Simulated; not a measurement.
Base system: CsSnI3 in the cubic perovskite structure (space group Pm-3m, No. 221; a = 6.271 Å). Axes: x, y, z lie along the cube axes.

Method: PBE (PAW, no spin-orbit coupling).

Strains are applied to the cell and any free atomic positions relax.

One change was made to it. Results:

The band gap falls by 0.02 eV (0.45 eV → 0.43 eV); the energy goes up by 0.5 meV/atom.

Task: Name the change that was made.
A. uniaxial strain ε_yy = +2.74 %
B. tensor shear ε_xy = −1.29 %
C. uniaxial strain ε_xx = +5.48 %

Result: B, tensor shear ε_xy = −1.29 %. For comparison, the energy relative to the base in the other runs: uniaxial strain ε_xx = +5.48 % gives +12 meV/atom; uniaxial strain ε_yy = +2.74 % gives +2.9 meV/atom.

With I present, leaving out spin-orbit coupling can change the band edges. Stability against distortions was not tested. Many cubic perovskites are stable only at high temperature; tilts and polar distortions were not tested.
